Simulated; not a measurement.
Structures of equal composition on the (100) surface of rock-salt TiC: Zr on all Ti sites of the second plane; Zr on all Ti sites of the top plane. The slabs share one bottom face, and each structure is named by its start. These are constructed structures in small cells; real faces may alloy, dewet or reconstruct in larger ones, and not all known structures of the face are among them. Slabs of about 13 Å with all that they carry, Fermi-Dirac smearing of 0.1 eV. Bottom of the slabs: a bare face, its two planes held. Relaxed from the named starts with such symmetry as they have, on meshes of like density; energies extrapolated to zero smearing; no spin-orbit coupling, no U. Spin-polarised runs, if any, are marked in brackets, and their order is one that fits the cell; the others ran without spin.

Host crystal: rock-salt TiC, a metal or without a clear band gap (PBE).

Method: PBE (plane waves to 420 eV, PAW).

Task: Rank these by energy per 1x1 cell (lowest first), as PBE gives it.

Result: Zr on all Ti sites of the top plane (0.000 eV), Zr on all Ti sites of the second plane (0.271 eV)
